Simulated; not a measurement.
A working input for VW₃ (Pm-3n, 8 atoms in the cell) (DFT, PBE, plane waves, default PAW files):

Input:
```yaml
crystal:
  lattice:
    - [5.080665, 0.000000, 0.000000]
    - [0.000000, 5.080665, 0.000000]
    - [0.000000, 0.000000, 5.080665]
  atoms:
    - { symbol: W, position_ang: [1.270166, 0.000000, 2.540332] }
    - { symbol: W, position_ang: [3.810499, 0.000000, 2.540332] }
    - { symbol: W, position_ang: [0.000000, 2.540332, 1.270166] }
    - { symbol: W, position_ang: [0.000000, 2.540332, 3.810499] }
    - { symbol: W, position_ang: [2.540332, 1.270166, 0.000000] }
    - { symbol: W, position_ang: [2.540332, 3.810499, 0.000000] }
    - { symbol: V, position_ang: [0.000000, 0.000000, 0.000000], spin: 2.0 }
    - { symbol: V, position_ang: [2.540332, 2.540332, 2.540332], spin: 2.0 }
basis:
  ecutwfc: 420.0
kpoints:
  mp_grid:
    grid: [5, 5, 5]
hamiltonian:
  xc: pbe
  pseudopotentials:
    kind: paw
magnetization:
  spin_polarized: true
scf:
  occupations:
    method: cold
    width: 0.2
output:
  forces: true
  eigenvalues: true
  stress: true
```

The run converged in 16 iterations: free energy E − TS (on the zero of these files) -68133.0630 eV; Fermi level (on the code's own zero) 19.21 eV; pressure -10.68 GPa; size of the cell's spin moment 0.00 μB. Each of these slips is then made, one at a time:

(1) The atoms' positions are scaled along with the cell, so that their fractional coordinates stay the same:
```diff
-    - [5.080665, 0.000000, 0.000000]
-    - [0.000000, 5.080665, 0.000000]
-    - [0.000000, 0.000000, 5.080665]
+    - [2.688572, 0.000000, 0.000000]
+    - [0.000000, 2.688572, 0.000000]
+    - [0.000000, 0.000000, 2.688572]
```

(2)
```diff
-    - { symbol: V, position_ang: [0.000000, 0.000000, 0.000000], spin: 2.0 }
-    - { symbol: V, position_ang: [2.540332, 2.540332, 2.540332], spin: 2.0 }
+    - { symbol: V, position_ang: [0.000000, 0.000000, 0.000000] }
+    - { symbol: V, position_ang: [2.540332, 2.540332, 2.540332] }
```

Q: How does each altered input end?

A: 
(1) Cell lengths in the wrong unit (bohr against Å). The run converged in 13 iterations without an error; against the sound input the free energy goes up by 174 eV/atom and the pressure goes from -10.68 to 23100 GPa. The atoms are then so close that their PAW spheres overlap strongly, so both changes are only rough.

(2) A spin-polarised run without starting moments. The run converged in 20 iterations, and against the sound input the free energy stays essentially unchanged (within 1 meV/atom) and the pressure stays at -10.68 GPa.

The starting cell was generated: these elements placed on a structure prototype, without a prior relaxation; it need not be a known phase or ordering of this composition. The starting moments vanished: the run ended non-magnetic, which need not be the lowest state. The program warned that a starting moment was not kept. In the base run, with a pressure of about -11 GPa the cell is away from its equilibrium volume at this level. The program's pressure includes its estimate of the finite-basis (Pulay) stress.

Left out of this page: 3 runs of the series outside the window shown, repeating another row's setting, or not comparable; 1 run of the series stopped by limits of time or memory.
